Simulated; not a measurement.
The starting structures come from a database of crystals and need not be the phases stable at ambient conditions.

Evanescent states of GaAsO$_{4}$ (P3_121, not sure to be the ambient phase, 18 atoms a cell, 13.7 Å³ an atom, -2 GPa at this level) along the normal of (011)

All values below come from r2SCAN (plane waves, PAW).

No gap correction and no spin-orbit coupling.

Energies count from the valence-band top; κ is the least over a 6×4 mesh across the current.

| E (eV) | κ (1/Å) | where |
|---|---|---|
| 0.10 | 0.216 | Γ |
| 0.28 | 0.258 | Γ |
| 0.47 | 0.285 | Γ |
| 0.67 | 0.305 | Γ |
| 0.85 | 0.320 | Γ |
| 1.04 | [?] | Γ |
| 1.24 | [?] | Γ |
| 1.43 | [?] | Γ |
| 1.61 | [?] | Γ |
| 1.80 | [?] | Γ |
| 2.00 | [?] | Γ |
| 2.19 | [?] | Γ |
| 2.38 | [?] | Γ |
| 2.56 | [?] | Γ |
| 2.75 | [?] | Γ |
| 2.94 | [?] | Γ |
| 3.13 | 0.280 | Γ |
| 3.33 | 0.256 | Γ |
| 3.52 | 0.225 | Γ |
| 3.71 | 0.184 | Γ |
| 3.90 | 0.123 | Γ |

Problem. Some entries are withheld; supply them.

Solution. 
- 1.04, κ (1/Å): 0.332
- 1.24, κ (1/Å): 0.340
- 1.43, κ (1/Å): 0.346
- 1.61, κ (1/Å): 0.349
- 1.80, κ (1/Å): 0.349
- 2.00, κ (1/Å): 0.347
- 2.19, κ (1/Å): 0.343
- 2.38, κ (1/Å): 0.337
- 2.56, κ (1/Å): 0.327
- 2.75, κ (1/Å): 0.315
- 2.94, κ (1/Å): 0.300
